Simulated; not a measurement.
Band offset of AlN/ZnO (10-10) on AlN by the potential line-up, from a (10-10) superlattice of 4 layers of AlN and 4 of ZnO (both in the wurtzite type), in-plane lattice that of AlN strained by +3 %; the cell holds Al8N8Zn8O8. Offsets are the edge of ZnO less that of AlN. The bulk edges are those of AlN and ZnO strained to this same in-plane lattice, not of the unstrained crystals.

Levels used, each named beside its values: PBE (plane waves to 420 eV, PAW); r2SCAN (plane waves to 500 eV, PAW); HSE06 (plane waves to 420 eV, PAW); HSE06 with spin-orbit coupling (plane waves to 420 eV, PAW). Geometries and values that name no level are of the first. Values not marked SOC have no spin–orbit coupling; PBE gaps are too small against experiment. Its k-point mesh 7×5×1, Fermi–Dirac width 0.01 eV. HSE06 ran on meshes of its own (5×3×1, 6×4×4, 5×3×3); its edges and gaps are taken over the mesh and over extra points off it, mostly where PBE has its edges.

```json
[
 {"quantity (eV)": "valence edge over the bulk's mean potential (HSE06)", "AlN": "2.432", "ZnO": "2.040"},
 {"quantity (eV)": "conduction edge over the same (HSE06)", "AlN": "7.378", "ZnO": "4.488"}
]
```

In the superlattice the mean electrostatic potential energy in ZnO lies -0.060 eV against that in AlN (PBE).

### Question
Work out the offsets and the type of alignment.

### Answer
Valence: 2.040 − (2.432) + (-0.060) = -0.45 eV. Conduction: 4.488 − (7.378) + (-0.060) = -2.95 eV. The junction is type II (staggered).
